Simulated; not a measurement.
A junction of SrTiO3 and SrZrO3 (cubic perovskite type) with the (001) plane, the lattice of SrTiO3, an extra in-plane strain of -1 %, plain interfaces has a valence offset of -0.12 eV and a conduction offset of +1.42 eV (SrZrO3 less SrTiO3; cell of 4/4 layers).

Plane-wave PAW runs of the program at 420 eV without spin–orbit coupling: superlattices relaxed at PBE give the line-up of the potential, and HSE06 the edges of the strained bulks, on coarser meshes and at the points of PBE's edges. Conduction edges are the lowest valleys, and lattices are PBE's, which mostly lie over measured ones. Materials are held in the type named, stable or not, and perovskites are untilted by symmetry: the strain makes the cubic cells tetragonal, and the strained bulks are also held non-polar.

The pair is picked from cases where an offset moves by 0.05 eV or more; larger jumps than 0.2 eV per 1 % of strain, or 0.6 eV, are left out as doubtful line-ups.

Question: How do they change on going to an extra in-plane strain of +3 %, all else kept?

Answer: The valence offset moves by -0.07 eV to -0.19 eV, and the conduction offset moves by +0.10 eV to +1.52 eV.
